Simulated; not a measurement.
A working input for HoGa3 (P6_3/mmc, 8 atoms in the cell) (DFT, LDA (PW92), plane waves, PAW files made with PBE):

Input:
```yaml
# HoGa3
crystal:
  lattice:
    - [6.225790, 0.000000, 0.000000]
    - [-3.112895, 5.391692, 0.000000]
    - [0.000000, 0.000000, 4.479470]
  atoms:
    - { symbol: Ho, position: [0.333333, 0.666667, 0.750000], spin: 4.0 }
    - { symbol: Ho, position: [0.666667, 0.333333, 0.250000], spin: 4.0 }
    - { symbol: Ga, position: [0.146020, 0.292040, 0.250000] }
    - { symbol: Ga, position: [0.853980, 0.707960, 0.750000] }
    - { symbol: Ga, position: [0.853980, 0.146020, 0.750000] }
    - { symbol: Ga, position: [0.146020, 0.853980, 0.250000] }
    - { symbol: Ga, position: [0.707960, 0.853980, 0.250000] }
    - { symbol: Ga, position: [0.292040, 0.146020, 0.750000] }
basis:
  ecutwfc: 420.0 eV
kpoints:
  mp_grid: { grid: [5, 5, 5] }
hamiltonian:
  xc: lda
  pseudopotentials: { paw: { folder: ./paw }, kind: paw }
magnetization:
  spin_polarized: true
scf:
  occupations: { method: fermi_dirac, width: 0.136 eV }
output:
  forces: true
  eigenvalues: true
  stress: true
```

The run converged in 12 iterations: free energy E − TS (on the zero of these files) -44446.6761 eV; Fermi level (on the code's own zero) 12.32 eV; pressure -3.41 GPa; largest force (vector length) 0.353 eV/Å; size of the cell's spin moment 7.11 μB. Each of these slips is then made, one at a time:

(1)
```diff
+  max_iter: 3
```

(2)
```diff
-    - [0.000000, 0.000000, 4.479470]
+    - [3.112895, 5.391692, 0.000000]
```

Problem. What happens in each case?

Solution. 
(1) An iteration limit that is too low. The run ended unconverged after 3 iterations.
```
did not converge after 3 iterations: dr2 = 6.87e-1 (threshold 1.00e-7), under the density mixer `msr1`, which `scf.mixing.algorithm: auto` chose by the deck's other keys (type `scf.mixing.algorithm: msr1` to keep it); raise `scf.max_iter`, which need not help a stalled SCF, or adjust the mixing (`scf.mixing`) or, under a smearing, its width (`scf.o [...]
```

(2) Linearly dependent lattice vectors. The program stopped before any SCF iteration, with the message: Error: invalid value for `crystal.lattice`: the lattice is degenerate (Ω = 0 Å³): its volume is under 1e-10 Å³.

The starting cell comes from a database of computed structures (which also holds hypothetical and non-ambient phases and stackings), without a prior relaxation at this level. The magnetic order is the one reached from the typed start; others were not searched systematically. With U or open f shells several self-consistent states can exist. The f electrons are in the valence without U or exact exchange, which can misplace them near the Fermi level. Spin-orbit terms, which matter for f shells, are left out. In the base run, with a pressure of about -3 GPa the cell is away from its equilibrium volume at this level. The program's pressure includes its estimate of the finite-basis (Pulay) stress.

Left out of this page: 3 runs of the series with a known weakness of the program; 1 run of the series stopped by limits of time or memory.
